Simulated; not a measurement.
## (Zr,Ti)O2: TiZr3O8

A 24-atom cell of (Zr,Ti)O2 started in the monoclinic (baddeleyite) structure, site fractions Zr 0.750, Ti 0.250, short-range order +0.05 among the nearest mixed sites of the first mixed sublattice (0 is random, a negative value favours unlike neighbours), space group Pc at the end.

All values below come from PBE (plane waves to 420 eV, PAW). Scalar-relativistic, without spin–orbit coupling; the runs are not spin-polarised; PBE gaps are too small against experiment. Its k-point mesh 2×4×4, Fermi–Dirac width 0.01 eV.

- volume per atom: 11.66 Å³
- O–Zr bonds (within 1.22 times the sum of covalent radii): 2.172 Å on average, from 2.027 to 2.334 (42)
- O–Ti bonds (within 1.22 times the sum of covalent radii): 2.143 Å on average, from 1.847 to 2.665 (14)
- check of the structure type: not passed: over a tenth of the atoms count other neighbours than the ideal type within 1.2 times their shortest bond (scaled by covalent radii), so no mixing enthalpy is given
- PBE gap over the mesh and listed points off it: 3.02 eV

```xyz
24
Lattice="10.0441 0.0000 -1.6297 0.0000 5.1495 0.0000 0.0618 0.0000 5.3988" Properties=species:S:1:pos:R:3 pbc="T T T"
Zr     1.3930     2.3619     3.6691
Zr     6.5339     2.3668     2.7744
Zr     3.7030     2.7829     0.9807
Ti     8.7698     2.8179     0.1259
Zr     3.7339     4.9413     3.6801
Ti     8.8008     4.9063     2.8252
Zr     1.3621     0.2128     0.9697
Zr     6.5030     0.2080     0.0750
O      0.2814     0.9210     4.6625
O      5.3799     1.0398     3.8430
O      4.7619     4.1668    -0.0557
O      9.6644     4.1504    -0.7890
O      4.7928     3.5574     2.6437
O      9.6953     3.5738     1.9104
O      0.2505     1.6537     1.9631
O      5.3489     1.5349     1.1436
O      2.2995     3.8501     4.9090
O      7.3359     4.1148     3.7405
O      2.7056     1.3179    -0.2592
O      7.8074     1.5751    -0.9865
O      2.7365     1.2568     2.4402
O      7.8383     0.9996     1.7129
O      2.2686     3.8741     2.2096
O      7.3050     3.6094     1.0411
```
